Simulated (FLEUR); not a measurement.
FLEUR run on MnO2 (P4_2/mnm, 6 atoms in the cell): self-consistent single point.

Method: FLEUR with PBE, all-electron FLAPW (FLEUR), scalar-relativistic valence.

The change in words: lattice scaled by 0.98. Reference geometry:
```
CELL_PARAMETERS angstrom
      4.44442     0.00000     0.00000
      0.00000     4.44442     0.00000
      0.00000     0.00000     2.89575
ATOMIC_POSITIONS crystal
  Mn 0.00000 0.00000 0.00000
  Mn 0.50000 0.50000 0.50000
  O  0.30492 0.30492 0.00000
  O  0.69508 0.69508 0.00000
  O  0.19508 0.80492 0.50000
  O  0.80492 0.19508 0.50000
```
Moments meant for the start (each program seeds them in its own way; μB, in the order of the atoms Mn Mn O O O O): 4.0 4.0 0.0 0.0 0.0 0.0.

Reference input (self-consistent single point, DFT, PBE, all-electron FLAPW (FLEUR), scalar-relativistic valence): Kmax = 4.7 1/bohr; GmaxXC = 14.1 1/bohr; xcFunctional = pbe; jspins = 2; l_soc = F; mode = gauss; fermiSmearingEnergy = 0.00999582 Htr; mesh (inpgen div1-3) = 5 5 7; inpgen gamma flag = false; Gmax = 14.1 1/bohr; numbands = 0; maxIterBroyd = 15. This run's input differs from it in these lines:

```diff
@@ -3,5 +3,5 @@
 &input film=f /
-8.3987441417 0.0000000000 0.0000000000
-0.0000000000 8.3987441417 0.0000000000
-0.0000000000 0.0000000000 5.4721763151
+8.2307701659 0.0000000000 0.0000000000
+0.0000000000 8.2307701659 0.0000000000
+0.0000000000 0.0000000000 5.3627328266
 1.0
@@ -47,5 +47,5 @@
          <bravaisMatrix>
-            <row-1>    8.3987441416999999     0.0000000000000000     0.0000000000000000</row-1>
-            <row-2>    0.0000000000000000     8.3987441416999999     0.0000000000000000</row-2>
-            <row-3>    0.0000000000000000     0.0000000000000000     5.4721763150999996</row-3>
+            <row-1>    8.2307701658999992     0.0000000000000000     0.0000000000000000</row-1>
+            <row-2>    0.0000000000000000     8.2307701658999992     0.0000000000000000</row-2>
+            <row-3>    0.0000000000000000     0.0000000000000000     5.3627328266000003</row-3>
          </bravaisMatrix>
```

Output (repeated stretches shortened):

```
 Iteration:     1   Distance:      43.39581969 me/bohr^3
 Iteration:     2   Distance:      35.46128231 me/bohr^3
 Iteration:     3   Distance:      22.38084778 me/bohr^3
 Iteration:     4   Distance:      14.87264152 me/bohr^3
 Iteration:     5   Distance:      16.98863502 me/bohr^3
   [... 19 lines left out ...]
 Iteration:    25   Distance:       0.00009059 me/bohr^3
 Iteration:    26   Distance:       0.00003858 me/bohr^3
 Iteration:    27   Distance:       0.00001407 me/bohr^3
 Iteration:    28   Distance:       0.00000969 me/bohr^3
 Reset of history
 Run finished successfully
 Stop message:
   Structural relaxation: new displacements generated

[file out, last iteration]
             iter=     29
[...]
          total density-effective poten   -4.1431923528E+03
          total charge density-energy d   -1.3873943874E+02
 Updated energy parameters for spin:           1
 Updated energy parameters for spin:           2
[...]
 fermi energy and band-weighting factors:
    0.906498    0.909842

[...]
FERMIE:
          first approx. to ef    (T=0)  :   0.296923 htr   (energy of the highest occ. eigenvalue)
          number of occ. states  (T=0)  :       1296
          first approx. to seigv (T=0)  : -27.347747 htr
          sum of weights of occ. states :  54.000000
          sum of semicore charge        :   0.000000 e
   [... lines left out ...]
          total moment                 =     5.86636
 Direct bandgap for spin            1 :    1.6159901778491359E-002  Htr
 Direct bandgap for spin            2 :    1.1053332408146876E-002  Htr
 ---->    free energy=                     -2618.3050882321 htr
   [... lines left out ...]
SPIN-2 FORCE FOR ATOM TYPE=  2  X=  2.510   Y=  2.510   Z=  0.000      FX_SP = 0.002848 FY_SP = 0.002848 FZ_SP = 0.000000
 ***** TOTAL FORCES ON ATOMS *****
 TOTAL FORCE FOR ATOM TYPE=  1  X=  0.000   Y=  0.000   Z=  0.000
                       FX_TOT= 0.000000 FY_TOT= 0.000000 FZ_TOT= 0.000000
 TOTAL FORCE FOR ATOM TYPE=  2  X=  2.510   Y=  2.510   Z=  0.000
                       FX_TOT=-0.001555 FY_TOT=-0.001555 FZ_TOT= 0.000000
```

The run converged in 28 iterations. FLEUR gives forces in its relaxation mode, with a further iteration, so its stop message speaks of a relaxation. Against the reference run the total energy goes up by 23.4 meV/atom and the size of the net moment moves little (0.99 to 0.98 μB/atom).

The starting cell comes from a database of computed structures (which also holds hypothetical and non-ambient phases and stackings), without a prior relaxation at this level. Its lattice was rescaled by a random factor within 2.5 % of one. For this run, on top of that: lattice scaled by 0.98. The magnetic order is the one reached from the typed start; others were not searched systematically. Values depend on the basis (sphere radii, cutoffs, local orbitals), which need not be converged. The log's line on a gap gives a spacing of levels on this mesh, which the program prints for metals too.

Cost on one core of a shared machine: roughly 7 min.
